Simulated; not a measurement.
Start of a relaxation of a free triangular strip chain of Se atoms:

```yaml
crystal:
  lattice:
    - [13.50000, 0.00000, 0.00000]
    - [0.00000, 11.00000, 0.00000]
    - [0.00000, 0.00000, 2.59200]
  atoms:
    - { symbol: Se, position: [0.42000, 0.50000, 0.00000] }
    - { symbol: Se, position: [0.58000, 0.50000, 0.50000] }
```

Calculation: PBE (plane waves to 420 eV, PAW). Mesh 1×1×116. No spin polarisation, so a magnetic state wasn't tested. One-dimensional cell, images about 11 Å apart. A hypothetical model. Values not marked SOC lack spin–orbit coupling. Fermi–Dirac width 0.02 eV. Atoms and the period relax within the symmetry of the flat two-atom start, so twisting, buckling or pairing of atoms over longer periods wasn't tested, and the end structure needn't be a true minimum.

Q: What does it relax into, and how much energy is released?

A: The free energy falls by 0.123 eV a period.

```yaml
crystal:
  lattice:
    - [13.50000, 0.00000, 0.00000]
    - [0.00000, 11.00000, 0.00000]
    - [0.00000, 0.00000, 2.72939]
  atoms:
    - { symbol: Se, position: [0.41833, 0.50000, 0.00000] }
    - { symbol: Se, position: [0.58167, 0.50000, 0.50000] }
```
